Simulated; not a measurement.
Consider a 20-atom cell of BaZr(S,Se)3 started in the GdFeO3-type perovskite structure, site fractions S 0.500, Se 0.500, short-range order 0.00 in the first shell of the mixed sites (0 is random, a negative value favours unlike neighbours), space group P1 at the end. Its start:

```
CELL_PARAMETERS angstrom
     -0.00007    -0.00692     7.23090
      7.38916    -0.01671    -0.00016
     -0.02345    10.31937    -0.00980
ATOMIC_POSITIONS crystal
  Ba 0.00967 0.06211 0.24179
  Ba 0.97681 0.94212 0.76463
  Ba 0.52679 0.44013 0.74331
  Ba 0.48893 0.56110 0.24044
  Zr 0.49795 0.01880 0.01220
  Zr 0.01589 0.49969 0.01141
  Zr 0.98554 0.51081 0.48807
  Zr 0.51034 0.98747 0.49011
  S  0.57509 0.98556 0.24928
  Se 0.42394 0.00882 0.75276
  Se 0.07602 0.50870 0.75200
  S  0.92386 0.48531 0.24786
  S  0.78534 0.21022 0.97151
  S  0.20449 0.78755 0.04404
  S  0.28861 0.28902 0.04526
  Se 0.70327 0.70682 0.96797
  S  0.70015 0.70186 0.53032
  Se 0.30233 0.29789 0.45502
  Se 0.19970 0.79745 0.45510
  Se 0.80528 0.19858 0.53692
```

Methods: PBE (plane waves to 420 eV, PAW); PBE with spin-orbit coupling (plane waves to 420 eV, PAW); HSE06 (plane waves to 420 eV, PAW). Geometries and values that name no level are of the first. Values not marked SOC have no spin–orbit coupling; PBE gaps are too small against experiment. Its k-point mesh 3×3×2, Fermi–Dirac width 0.01 eV. HSE06 ran on meshes of its own (2×2×2); its edges and gaps are taken over the mesh and over extra points off it, mostly where PBE has its edges.

Task: Predict the alloy's volume, bond lengths and gap.

Result: 
```
Property                                                                                                                                                                                                                       Value
--------------------------------------------------  --------------------------------------------------------------------------------------------------------------------------------------------------------------------------------
volume per atom                                                                                                                                                                                                             27.06 Å³
shortest Ba–Zr distance                                                                                                                                                                         4.052 Å
Ba–Se bonds                                                                                                                                                                             3.444 Å on average, from 3.254 to 3.959 (18)
Ba–S bonds                                                                                                                                                                              3.328 Å on average, from 3.161 to 3.683 (16)
S–Zr bonds                                                                                                                                                                              2.578 Å on average, from 2.466 to 2.821 (12)
check of the structure type                         not passed: over a tenth of the atoms count other neighbours than the ideal type within 1.2 times their shortest bond (scaled by covalent radii), so no mixing enthalpy is given
PBE gap over the mesh and listed points off it                                                                                                                                                                               0.88 eV
HSE06 gap (2×2×2 mesh)                                                                                                                                                                                                       1.57 eV
PBE+SOC gap over the mesh and listed points off it                                                                                                                                                                           0.79 eV
```
